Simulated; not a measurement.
Take KZnF₃ in the cubic perovskite structure (space group Pm-3m, No. 221) as the base.

```yaml
crystal:
  lattice:
    - [4.12746, 0.00000, 0.00000]
    - [0.00000, 4.12746, 0.00000]
    - [0.00000, 0.00000, 4.12746]
  atoms:
    - { symbol: K, position: [0.00000, 0.00000, 0.00000] }
    - { symbol: Zn, position: [0.50000, 0.50000, 0.50000] }
    - { symbol: F, position: [0.50000, 0.00000, 0.50000] }
    - { symbol: F, position: [0.00000, 0.50000, 0.50000] }
    - { symbol: F, position: [0.50000, 0.50000, 0.00000] }
```

Cartesian axes are those of the cell as printed.

The values are results of plane-wave PAW DFT at the PBE level (unnamed code 420 eV), spin-orbit coupling left out, not measurements.

Perturbation: tensor shear ε_xy = +1.33 % (engineering shear γ = 0.0266); the atoms relax in the strained cell.

### Question
Predict the stress tensor and what it implies for the stiffness.

### Answer
Stress of the strained cell less that of the base (GPa, compression positive):
```
   0.02   -0.85    0.00
  -0.85    0.02    0.00
   0.00    0.00    0.01
```

Then −Δσ/γ with γ = 2ε = 0.0266 gives secant stiffness values (nonlinear terms included at this strain): C66 ≈ 32 GPa.

No phonon test of stability was made. Many cubic perovskites are stable only at high temperature; tilts and polar distortions were not tested.
